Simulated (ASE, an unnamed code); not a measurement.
One thermal frame of NiAl (CsCl type), cell Al27Ni27, with the crystal as the starting point [in the CHGNet run: it stayed crystalline; mean temperature 1385 K (target 1430 K); density 5.54 g/cm³, volume +6 % from the start crystal's; mean pressure -0.5 GPa against a target of 0], 1430 K, computed in the unnamed code (plane waves, PAW) at several levels on the same positions and k-sampling (one point, (1/4, 1/4, 1/4)); no spin polarisation or spin-orbit coupling.

The frame comes from MD with CHGNet (ASE). The base level is PBE (cutoff 420 eV), whose static pressure on this k-sampling is 0.3 GPa. On the run's last frame a denser k-mesh moved the forces by 0.032 eV/Å rms, the static pressure by -0.02 GPa and the free energy by 5 meV/atom, which is about how far such values are converged. That check is the base level's. Differences between levels on one k-sampling err less than the absolute values. Cutoffs of the other levels: 500 eV for r2SCAN, the files' default (420 eV for most) otherwise. Volume per atom 12.83 Å³.

```
level   static pressure less the base's (GPa)  rms force change from the base (eV/Å)                                    cost
------  -------------------------------------  -------------------------------------  --------------------------------------
PBE                                         0                                      0                                  (base)
r2SCAN                                    [?]                                    [?]                roughly 110 core-seconds
PBEsol                                    [?]                                    [?]  about 22 core-seconds (a rough figure)
LDA                                       [?]                                    [?]            very roughly 22 core-seconds
```

Problem. Some entries are withheld; supply them.

Solution. 
- r2SCAN, static pressure less the base's (GPa): -4.7
- r2SCAN, rms force change from the base (eV/Å): 0.04
- PBEsol, static pressure less the base's (GPa): -4.8
- PBEsol, rms force change from the base (eV/Å): 0.05
- LDA, static pressure less the base's (GPa): -9.4
- LDA, rms force change from the base (eV/Å): 0.13

The unnamed code is a quantum-chemistry and plane-wave program.
